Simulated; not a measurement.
Energy from pressure between two volumes: FePt (P4mm, 2 atoms in the cell)

```
FePt
1.0
    2.73360     0.00000     0.00000
    0.00000     2.73360     0.00000
    0.00000     0.00000     3.72855
Fe Pt
1 1
Cartesian
  0.00000   0.00000   0.05000
  1.36680   1.36680   1.86427
```
Moments meant for the start (each program seeds them in its own way; μB, in the order of the atoms Fe Pt): 3.0 0.0.

Level of theory: PBE (plane waves, PAW).

Settings: basis.ecutwfc = 1010 eV; kpoints.mp_grid.grid = 10 10 8; hamiltonian.xc = pbe; hamiltonian.pseudopotentials = {kind: paw} (the program's default PAW files); magnetization.spin_polarized = true; scf.occupations.method = gaussian; scf.occupations.width = 0.1 eV. This cutoff ends a ladder whose last two steps agree within 1 meV/atom.

The second cell is the first with its lattice scaled by 0.98, at the same fractional positions.

The starting cell has typed, rounded lattice constants, without a prior relaxation at this level. Its lattice was rescaled by up to half a per cent. One atom was moved a little off its site on purpose. The magnetic order is the one reached from the typed start; others were not searched systematically. The program's pressure includes its estimate of the finite-basis (Pulay) stress.

Net moments: 1.68 and 1.62 μB/atom.

| cell | volume (Å³/atom) | pressure (GPa) | F less the first cell's (meV/atom) |
|---|---|---|---|
| first | 13.9309 | 2.06 | 0.00 |
| second | 13.1117 | 16.73 | ? |

**Question.** Estimate the energy of the second cell from the pressures, and the bulk modulus between the two volumes.

**Answer.** With P = −dF/dV, the trapezoid gives ΔF ≈ −(P₁ + P₂)/2 · ΔV = −(9.395 GPa) · (-0.8192 Å³) = 48.04 meV/atom (1 eV/Å³ = 160.22 GPa). The modulus at fixed fractional positions is B = −ΔP/Δln V = 242 GPa, a mean over the interval; zero pressure lies outside it, so this is not the modulus at equilibrium. P(V) is curved, so the trapezoid lies high by about |ΔV|³·B·(1 + B′)/(12·V̄²) = 1.89 meV/atom for an assumed B′ = 4, which leaves 46.15 meV/atom. The runs gave 45.91 meV/atom, a miss of 0.24 meV/atom. Cases were kept where this miss is small, so the page shows the method and is no test of it.

Left out of this page: 15 runs of the series outside the window shown, repeating another row's setting, or not comparable.

Keys are those of the program.
